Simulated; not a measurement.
A structure of bismuthene on bismuthene (facing atoms over hollows or bridges; bismuthene a predicted or substrate-bound sheet, here free) off equilibrium:

```
CELL_PARAMETERS angstrom
      4.27875     0.00000     0.00000
     -2.13938     3.70551     0.00000
      0.00000     0.00000    25.03000
ATOMIC_POSITIONS crystal
  Bi 0.33333 0.66667 0.35957
  Bi 0.66667 0.33333 0.42909
  Bi 0.16667 0.33333 0.57091
  Bi 0.83333 0.66667 0.64043
```

Method: PBE+D3(BJ) (plane waves to 420 eV, PAW). Scalar-relativistic, without spin–orbit coupling. Its k-point mesh 9×9×1, Fermi–Dirac width 0.01 eV. A dipole correction is on.

Q: What forces act on the atoms (eV/Å, in the order given)?

A: 
```
atom     Fx      Fy      Fz
----  -----  ------  ------
Bi1   0.000   0.008  -0.022
Bi2   0.000  -0.008   0.205
Bi3   0.000  -0.008  -0.205
Bi4   0.000   0.008   0.022
```
